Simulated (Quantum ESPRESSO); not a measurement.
Convergence study of the SCF threshold for KNbO₃ (P4mm, 5 atoms in the cell)

```yaml
crystal:
  lattice:
    - [4.03303, 0.00000, 0.00000]
    - [0.00000, 4.03303, 0.00000]
    - [0.00000, 0.00000, 4.13084]
  atoms:
    - { symbol: K, position: [0.50000, 0.50000, 0.51205] }
    - { symbol: Nb, position: [0.00000, 0.00000, 0.01492] }
    - { symbol: O, position: [0.50000, 0.00000, 0.97414] }
    - { symbol: O, position: [0.00000, 0.50000, 0.97414] }
    - { symbol: O, position: [0.00000, 0.00000, 0.47165] }
```

Method of the run: PBE, PseudoDojo standard norm-conserving (PBE) pseudopotentials (plane waves; Quantum ESPRESSO).

Base settings: ecutwfc = 85 Ry; occupations = smearing; smearing = fd; degauss = 0.000734986 Ry; potentials = {K: K.upf, Nb: Nb.upf, O: O.upf}; K_POINTS = automatic 3 3 3 0 0 0; conv_thr = 1e-11 Ry.

The mesh stays at the base's, so the ladder's end is converged at best in this setting alone.

Only quantities that move along the ladder and can be compared are tabulated; the gap is left out on so coarse a mesh.

The count of work is k-points × plane waves × bands × iterations; it is no time. 

The starting cell comes from a database of computed structures (which also holds hypothetical and non-ambient phases and stackings), without a prior relaxation at this level. Its lattice was rescaled by up to half a per cent. One atom was moved a little off its site on purpose. In the base run, forces exceed 1 eV/Å.

```csv
conv_thr,free energy less the last step's (meV/atom),largest difference of a force vector from the last step's (eV/Å),count of work / last
0.0073 Ry,2.15,0.070,0.41
0.00073 Ry,0.14,0.030,0.47
7.3e-05 Ry,0.14,0.030,0.47
7.3e-06 Ry,0.00,0.001,0.65
7.3e-07 Ry,0.00,0.001,0.65
7.3e-08 Ry,0.00,0.000,0.71
7.3e-09 Ry,0.00,0.000,0.76
7.3e-10 Ry,0.00,0.000,0.82
1e-11 Ry,0.00,0.000,0.88
7.3e-12 Ry,0.00,0.000,0.94
7.3e-14 Ry,0.00,0.000,1.0
```

Coarsest conv_thr that holds the free energy within 1 meV/atom of the last step, with all finer ones: 0.00073 Ry; the step before is off by 2.1 meV/atom.

Coarsest conv_thr that holds the forces within 0.01 eV/Å of the last step, with all finer ones: 7.3e-06 Ry; the step before is off by 0.030 eV/Å.
